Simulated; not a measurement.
## PBE against PBEsol: Ir, uniaxial strain ε_zz = +3.58 %

The parent structure is Ir in the fcc (Cu type) structure (space group Fm-3m, No. 225; a = 3.872 Å; relaxed with 0.1 eV smearing). Axes: x, y, z lie along the cube axes.

(Cell as relaxed with PBE.)

Levels (PAW): PBE (420 eV, spin-orbit coupling left out); PBEsol (420 eV, no SOC).

Each level relaxes its own structure.

```csv
base,PBE,PBEsol
volume per atom,14.51 Å³,14.06 Å³
lattice parameter a,3.872 Å,3.831 Å
band gap,zero,zero
```

Perturbation: uniaxial strain ε_zz = +3.58 %, all other strain components held at zero; the atoms relax in the strained cell.

```tsv
quantity	PBE	PBEsol
energy relative to the base (free energy F)	+31 meV/atom	…
stress (xx, yy, zz, yz, xz, xy; compression positive)	(-7.1, -7.1, -18.4, 0.0, 0.0, 0.0) GPa	…
```

Problem. What does PBEsol give?

Solution. 
- energy relative to the base (free energy F), PBEsol: +33 meV/atom
- stress (xx, yy, zz, yz, xz, xy; compression positive), PBEsol: (-8.0, -8.0, -20.4, 0.0, 0.0, 0.0) GPa

PBE's energy relative to the base lies 2.2 meV/atom below PBEsol's. Neither level is exact; PBEsol is the comparison here, not a measurement.

No phonon test of stability was made. All final runs are without spin polarisation.
